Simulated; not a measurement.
**Response to strain in BeTe**

The reference is BeTe in the zinc blende structure (space group F-43m, No. 216; a = 5.554 Å). Axes: x, y, z lie along the cube axes.

Strains are applied to the cell and any free atomic positions relax; under biaxial strain the out-of-plane vector relaxes too.

Calculations: LDA (plane waves to 420 eV, PAW, without spin-orbit coupling).

Candidates:
(a) biaxial strain +2.50 %, plane normal [111], relaxed out of plane
(b) biaxial strain +0.83 %, plane normal [111], relaxed out of plane
(c) biaxial strain −0.42 %, plane normal [111], relaxed out of plane
(d) biaxial strain −1.25 %, plane normal [111], relaxed out of plane

Problem. Order them by out-of-plane strain, lowest first.

Solution. (a) biaxial strain +2.50 %, plane normal [111], relaxed out of plane (-1.01 %), (b) biaxial strain +0.83 %, plane normal [111], relaxed out of plane (-0.34 %), (c) biaxial strain −0.42 %, plane normal [111], relaxed out of plane (+0.18 %), (d) biaxial strain −1.25 %, plane normal [111], relaxed out of plane (+0.54 %)

No phonon test of stability was made.

The program is an electronic-structure code.
